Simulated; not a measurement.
## A computed series for hypothetical rock salt ZnS: response to strain

Start from ZnS in the rock salt structure (space group Fm-3m, No. 225; a hypothetical phase, not in the database extracts checked; relaxed with 0.1 eV smearing).

```yaml
crystal:
  lattice:
    - [0.00000, 2.50907, 2.50907]
    - [2.50907, 0.00000, 2.50907]
    - [2.50907, 2.50907, 0.00000]
  atoms:
    - { symbol: Zn, position: [0.00000, 0.00000, 0.00000] }
    - { symbol: S, position: [0.50000, 0.50000, 0.50000] }
```

Strains are applied to the cell and any free atomic positions relax.

Method: PBEsol (PAW, no SOC).

Notes on the quantities. energy relative to the base: free energy F.

| isotropic strain (%) | energy relative to the base (meV/atom) |
|---|---|
| -2.9 | 41.0 |
| -1.15 | 6.1 |
| 0 | 0.0 |
| 1.39 | ? |
| 1.44 | 8.6 |

### Question
Fit ΔE = Aε² + Bε³ (ε in %) to the rows shown and predict the withheld row.

### Answer
Least squares on the printed values gives A = 4.39 and B = -0.17 meV/atom (largest residual 0.0 meV/atom); this predicts 8.0 meV/atom, and the run gives 8.1 meV/atom, in agreement.

Whether these cells are dynamically stable was not tested. The base started in Pnma and relaxed to Fm-3m at this level. The final runs are not spin-polarised.
